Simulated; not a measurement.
## Cohesive energy of ZrO₂ (P4₂/nmc, No. 137; high-temperature phase) at several levels of theory

No measured value is used here.

| level (code) | value (eV/atom) | cell (Å³/atom) |
|---|---|---|
| LDA | 8.82 | 10.78 |
| PBE | [?] | 11.55 |
| PBEsol | 8.02 | 11.09 |
| PBE-D3(BJ) | 7.79 | 11.29 |
| r²SCAN | 7.51 | 11.30 |

Problem. Complete the blanks.

Solution. 
- PBE, value (eV/atom): 7.53

Each level is taken at its own relaxed cell. Energies are relative to free, spin-polarised atoms. The Zr atom was set up with two unpaired electrons, as in its real triplet ground state, but with four under PBEsol, so that row has a different atomic reference. Cutoffs differ between the levels. The program's density-functional and Hartree–Fock values are scalar-relativistic unless marked +SOC, with PAW data made under PBE.
